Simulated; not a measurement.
Start of a relaxation of zinc blende InP, (001) cell, strained to AlSb (held in plane at the lattice of AlSb):

```yaml
crystal:
  lattice:
    - [4.40354, 0.00000, 0.00000]
    - [0.00000, 4.40354, 0.00000]
    - [0.00000, 0.00000, 5.76162]
  atoms:
    - { symbol: In, position: [0.00000, 0.00000, 0.00000] }
    - { symbol: P, position: [0.50000, 0.00000, 0.25000] }
    - { symbol: In, position: [0.50000, 0.50000, 0.50000] }
    - { symbol: P, position: [0.00000, 0.50000, 0.75000] }
```

The numbers are results of PBE (plane waves to 420 eV, PAW), not measurements. No spin–orbit coupling. Its k-point mesh 7×7×6, Fermi–Dirac width 0.01 eV.

Held fixed: cell quantities a, b, angles; free forces relaxed under 0.01 eV/Å.

**Question.** What does it relax into, and how much energy is released?

**Answer.** The energy falls by 0.006 eV, and the end has space group I-4m2, which the start had and the run cannot lower.

```yaml
crystal:
  lattice:
    - [4.40354, 0.00000, 0.00000]
    - [0.00000, 4.40354, 0.00000]
    - [0.00000, 0.00000, 5.66702]
  atoms:
    - { symbol: In, position: [0.00000, 0.00000, 0.00000] }
    - { symbol: P, position: [0.50000, 0.00000, 0.25000] }
    - { symbol: In, position: [0.50000, 0.50000, 0.50000] }
    - { symbol: P, position: [0.00000, 0.50000, 0.75000] }
```
